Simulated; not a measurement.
Input:

```yaml
crystal:
  lattice:
    - [4.39036, 0.00000, 0.00000]
    - [0.00000, 4.39036, 0.00000]
    - [2.19518, -2.19518, 3.08564]
  atoms:
    - { symbol: Pb, position: [0.00000, 0.00000, 0.00000] }
    - { symbol: Se, position: [0.50000, 0.50000, 0.00000] }
```

No spin polarisation.

The values are results of r2SCAN/PAW, spin-orbit coupling left out, not measurements. Γ-centred 9×9×9 mesh, Fermi–Dirac width 0.05 eV.

### Question
Predict the electron mass, gap character and in-plane stress.

### Answer
The electron mass is 0.20 mₑ along k, 0.14 mₑ across (at N, which is L in unstrained rock salt) and the gap character is direct at N. The mean in-plane stress (compression positive) is -0.7 GPa.

Spin-orbit coupling, missing from the scalar runs, can matter with Pb. The cells carry an imposed strain or load. Effective masses come from finite differences of ±0.01 Å⁻¹. Along k means along the line from Γ to the band edge. No phonon test of stability was made. The cell was made from PbSe in the rock salt structure (space group Fm-3m, No. 225) by this change: biaxial strain +0.50 %, plane normal [001], relaxed out of plane.
